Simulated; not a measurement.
# Smallest direct gap on the k points sampled of TaAgO₃ (Pm-3m, No. 221; start mp-1187189) at several levels of theory

No measured value is used here.

```json
[
 {"level (code)": "LDA", "value (eV)": "2.14"},
 {"level (code)": "PBEsol", "value (eV)": "2.19"},
 {"level (code)": "r²SCAN", "value (eV)": "2.67"},
 {"level (code)": "HSE06+SOC", "value (eV)": "(withheld)"},
 {"level (code)": "r²SCAN0", "value (eV)": "4.84"}
]
```

**Question.** What belongs in the gaps?

**Answer.** 
- HSE06+SOC, value (eV): 3.66

Computed values are for a static lattice. Levels without +SOC have no spin–orbit coupling; where heavier elements are present it shifts gaps, mostly down, and can invert bands.  Values are at the PBEsol cell. Cutoffs and k meshes differ between the levels. The program's density-functional and Hartree–Fock values are scalar-relativistic unless marked +SOC, with PAW data made under PBE.

A start named mp-… is a Materials Project structure, which can be a computed phase never made.
